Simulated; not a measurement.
Consider a (111) superlattice of 14 double layers of GaAs and 1 of InP (both in the zinc blende type; each double layer is a cation plane and the anion plane bonded straight above it, so In has three As neighbours and one P), in-plane lattice that of GaAs; the cell holds Ga14As14In1P1.

Method: PBE (plane waves to 420 eV, PAW). No spin–orbit coupling; PBE gaps are too small against experiment. Its k-point mesh 9×9×1, Fermi–Dirac width 0.01 eV.

Task: Predict its period and gap.

Result: 
```
Quantity                                                                                                                  Result
----------------------------------------------------------------------  --------------------------------------------------------
period                                                                                                                   49.99 Å
in-plane lattice vector                                                                                                  4.063 Å
strain of bulk InP held on this lattice, in plane and along the normal                                     -3.59 %, then +2.09 %
PBE gap of the superlattice over the mesh and listed points off it      under 0.05 eV, a closing that PBE's small gaps can cause
```
